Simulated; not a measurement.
Band offset of Si/AlP (001) on Si by the potential line-up, from a (001) superlattice of 6 double layers of Si and 6 of AlP (Si in the diamond type, AlP in the zinc blende type), in-plane lattice that of Si; at each interface one plane holds Si and P half and half, in a c2x2 pattern; the cell holds P24Si48Al24. Offsets are the edge of AlP less that of Si.

Levels used, each named beside its values: PBE (plane waves to 420 eV, PAW); HSE06 (plane waves to 420 eV, PAW). Geometries and values that name no level are of the first. Spin–orbit coupling is left out; PBE gaps are too small against experiment. The superlattice's k-point mesh is 3×3×1, Fermi–Dirac width 0.01 eV. HSE06 ran on meshes of its own (5×5×4); its edges and gaps are taken over the mesh and over extra points off it, mostly where PBE has its edges.

```csv
quantity (eV),Si,AlP
valence edge over the bulk's mean potential (HSE06),4.333,2.256
conduction edge over the same (HSE06),5.494,4.520
```

In the superlattice the mean electrostatic potential energy in AlP lies +1.387 eV against that in Si (PBE).

Q: Work out the offsets and the type of alignment.

A: Valence: 2.256 − (4.333) + (+1.387) = -0.690 eV. Conduction: 4.520 − (5.494) + (+1.387) = +0.413 eV. The junction is type I (straddling).
